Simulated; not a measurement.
**InSe: strain tensor (xx, yy, zz, yz, xz, xy) = (−1.79, +1.51, +1.28, −0.92, +0.24, +0.03) %**

Base system: InSe in the beta-GaS type structure (space group P6_3/mmc, No. 194; a = 4.032 Å, c = 16.764 Å; layered, stacked along the Cartesian z axis). Axes: x lies along a and z along c of the hexagonal cell.

Modification: strain tensor (xx, yy, zz, yz, xz, xy) = (−1.79, +1.51, +1.28, −0.92, +0.24, +0.03) %, atoms relaxed at fixed cell.

Computed with PBE-D3(BJ), scalar-relativistic without spin-orbit coupling. Γ-centred 9×9×2 mesh, Fermi–Dirac width 0.05 eV.

| quantity | base | changed | shift |
|---|---|---|---|
| volume per atom | 29.50 Å³ | 29.79 Å³ | +0.283 Å³ |
| space group | P6_3/mmc (No. 194) | P-1 (No. 2) | – |
| shortest interatomic distance | 2.660 Å | 2.656 Å | -0.0034 Å |
| energy relative to the base (free energy F) | 0 meV/atom | +2.9 meV/atom | +2.9 meV/atom |
| pressure (mean of the normal stresses, compression positive) | 0.00 GPa | -0.13 GPa | -0.13 GPa |
| band gap | 0.37 eV | 0.44 eV | +0.07 eV |
| gap character | direct at Γ | direct at Γ | – |
| electron mass | 0.042 mₑ along c, 0.11 mₑ across (at Γ) | 0.051 mₑ along z, 0.12 mₑ across (at Γ) | – |
| valence-band top at Γ (three highest levels, from the VBM) | 0.00, -1.09, -1.09 eV | 0.00, -0.93, -1.01 eV | – |
| largest internal atomic displacement | – | 0.082 Å | – |
| stress (xx, yy, zz, yz, xz, xy; compression positive) | – | (0.73, -0.73, -0.38, 0.15, -0.02, -0.01) GPa | – |

Final structure:

```
InSe
1.0
    3.95992     0.00121     0.00948
   -1.97891     3.54402    -0.03669
    0.03940    -0.15339    16.97868
In Se
4 4
Direct
  0.33224   0.65972   0.66754
  0.66602   0.33243   0.16756
  0.66776   0.34028   0.33246
  0.33398   0.66757   0.83244
  0.33492   0.66751   0.09136
  0.65998   0.31185   0.59133
  0.66508   0.33249   0.90864
  0.34002   0.68815   0.40867
```

Masses are band curvatures over ±0.01 Å⁻¹ around the edge. Whether these cells are dynamically stable was not tested. k-point labels follow each cell's own Brillouin zone.
